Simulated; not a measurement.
Worked example: self-consistent single point of the (001) slab of ZrC (cut from a parent of space group no. 225; 8 atoms in the cell).

Level of theory: PBE (plane waves, PAW).

The change in words: vacuum of 8 angstrom (first run: 14 Å); efield.axis: default → 3; efield.dipole_correction: default → true. Reference geometry:
```yaml
crystal:
  lattice:
    - [3.33337, 0.00000, 0.00000]
    - [-3.33337, 3.33337, 0.00000]
    - [0.00000, 0.00000, 21.07120]
  atoms:
    - { symbol: C, position: [0.00000, 0.50000, 0.44407] }
    - { symbol: C, position: [0.00000, 0.00000, 0.33221] }
    - { symbol: C, position: [0.00000, 0.50000, 0.66779] }
    - { symbol: C, position: [0.00000, 0.00000, 0.55593] }
    - { symbol: Zr, position: [0.00000, 0.00000, 0.44407] }
    - { symbol: Zr, position: [0.00000, 0.50000, 0.33221] }
    - { symbol: Zr, position: [0.00000, 0.00000, 0.66779] }
    - { symbol: Zr, position: [0.00000, 0.50000, 0.55593] }
```

Reference input (self-consistent single point, DFT, PBE, plane waves, default PAW files): basis.ecutwfc = 30.9 Ry; kpoints.mp_grid.grid = 13 13 1; hamiltonian.xc = pbe; hamiltonian.pseudopotentials = {kind: paw} (the program's default PAW files); scf.occupations.method = fermi_dirac; scf.occupations.width = 0.0073 Ry. This run's input differs from it in these lines:

Input:
```diff
@@ -5,12 +5,12 @@
     - [-3.333372, 3.333372, 0.000000]
-    - [0.000000, 0.000000, 21.071198]
+    - [0.000000, 0.000000, 15.071199]
   atoms:
-    - { symbol: C, position: [1.000000, 0.500000, 0.444071] }
-    - { symbol: C, position: [0.000000, 0.000000, 0.332207] }
-    - { symbol: C, position: [1.000000, 0.500000, 0.667793] }
-    - { symbol: C, position: [0.000000, 0.000000, 0.555929] }
-    - { symbol: Zr, position: [0.000000, 0.000000, 0.444071] }
-    - { symbol: Zr, position: [1.000000, 0.500000, 0.332207] }
-    - { symbol: Zr, position: [0.000000, 0.000000, 0.667793] }
-    - { symbol: Zr, position: [1.000000, 0.500000, 0.555929] }
+    - { symbol: C, position: [1.000000, 0.500000, 0.421805] }
+    - { symbol: C, position: [0.000000, 0.000000, 0.265407] }
+    - { symbol: C, position: [1.000000, 0.500000, 0.734593] }
+    - { symbol: C, position: [0.000000, 0.000000, 0.578195] }
+    - { symbol: Zr, position: [0.000000, 0.000000, 0.421805] }
+    - { symbol: Zr, position: [1.000000, 0.500000, 0.265407] }
+    - { symbol: Zr, position: [0.000000, 0.000000, 0.734593] }
+    - { symbol: Zr, position: [1.000000, 0.500000, 0.578195] }
 basis:
@@ -22,2 +22,5 @@
   pseudopotentials: { kind: paw }
+efield:
+  axis: 3
+  dipole_correction: true
 scf:
@@ -27,3 +30,2 @@
   eigenvalues: true
-  stress: true
```

Log, with long lists cut:

```
SCF iter   1: F=—  HF=-17743.643640 eV  |F-HF|=—  |Δ(HF+E_count)|=         —  Δρ=2.95e-3  dr2=9.55e-2  ethr=1.77e-3  p=0.000 e·Å  D=6.14e-14 V/Å  ΔV_dip=-0.00 eV  dr2_dipole=2.96e-8  V_vac-E_F(+/−)=3.39/3.43 eV  ⟨swp⟩=6.8  Hψ=4898  notcnv=0
all-band conjugate gradients solve this SCF's bands
efield: sawtooth ramp at fractional position 0.9500 (placed from the atoms, in the widest stretch of the axis that holds none …
   [... lines left out ...]
WARN: efield: at this solve's end the planar-averaged density reaches 5.20e-3 e/Å³ inside the ramp window [0.8836, 0.1164] (bound 1e-5 e/Å³) …
SCF 1 converged in 7 iterations: F = -17743.635789 eV  dr2 = 3.25e-8
Free energy (F): -17743.635789 eV
Internal energy: -17743.590848 eV  (E = F + TS)
E sigma→0 (E₀):  -17743.613319 eV
Entropy (-TS):   -0.044941 eV (-5.618 meV/atom)
Fermi energy:    7.948563 eV
Dipole field:    D = 0.000001 V/Å  (p = 0.000001 e·Å, saw-weighted, corrected)
Work function:   Φ+ = withheld (plateau slope 6.4e-1 eV/Å)   Φ− = withheld (plateau slope 4.6e-1 eV/Å)
Levels:          The Fermi level and band energies are counted from a zero that moves with the ramp; work functions are not
Vacuum region:   at the solve's end the planar-averaged density reaches 5.20e-3 e/Å³ inside the ramp window [0.8836, 0.1164] (bound 1e-5 e/Å³)
--- Forces (eV/Å), atoms counted from 1 ---
  atom   1  C      0.00000000     0.00000000    -0.53373030
  atom   2  C     -0.00000000     0.00000000    -0.40934518
  atom   3  C     -0.00000000     0.00000000     0.40934471
  atom   4  C      0.00000000    -0.00000000     0.53373061
  atom   5  Zr    -0.00000000    -0.00000000     0.05836081
  atom   6  Zr     0.00000000    -0.00000000     1.17458071
  atom   7  Zr     0.00000000    -0.00000000    -1.17458078
  atom   8  Zr    -0.00000000     0.00000000    -0.05836058
```

The run converged in 7 iterations. Against the reference run the free energy is nearly the same (within 1 meV/atom) and the largest force goes from 1.160 to 1.175 eV/Å.

The starting cell has typed, rounded lattice constants, without a prior relaxation at this level. The slab is cut from that crystal, and its faces are unrelaxed. Its lattice was rescaled by up to half a per cent. Spin polarisation is off, though cut faces can carry moments; the slab shows no gap. Forces in this geometry exceed 1 eV/Å.
